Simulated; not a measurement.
Worked sum: formation energy of the neutral 4 Si_i + V_Si in Si (diamond, Fd-3m)

This concerns the formation energy of the neutral 4 Si_i + V_Si in Si (diamond, Fd-3m). Reaction: 219 Si (diamond) → cell A.

A: a supercell of 216 sites of Si (diamond, Fd-3m) with one empty Si site amid 4 Si; two times Si off the lattice sites (9 Si at 2.53–2.87 Å); two times Si off the lattice sites (9 Si at 2.51–2.85 Å); the closest two of these centres are 1.5 Å apart, the farthest 2.5 Å; spin state with PBE: run without spin.

Method: PAW, neutral cells at 0 K with nuclei at rest, on structures from PBE. The program runs with its default PAW set. Larger cells are relaxed from a start prepared with the learned potential CHGNet till forces fall under 0.03 eV/Å, which some starts already meet. A dispersion term (D3(BJ), or D4 for r2SCAN) was computed beside these levels and is taken off wherever the name lacks it. Space groups of crystals are read within 0.01 Å. Mesh and cell size may move defect energies by 0.1 eV or more. Cell A has symmetry Cmm2 within 0.02 Å and got no random move, so less symmetric positions, which may lie lower, weren't tried.

Total energies of the cells in eV, at zero smearing width. They compare only within one column; the weights balance every element.

| cell | atoms | weight | PBE |
|---|---|---|---|
| A: Si:4 Si_i + V_Si | 219 | +1 | -139233.63226 |
| Si (diamond) | 216 | −73/72 | -137331.84105 |

PBE: (-139233.63226) − 73/72 × (-137331.84105) = 5.595 eV.
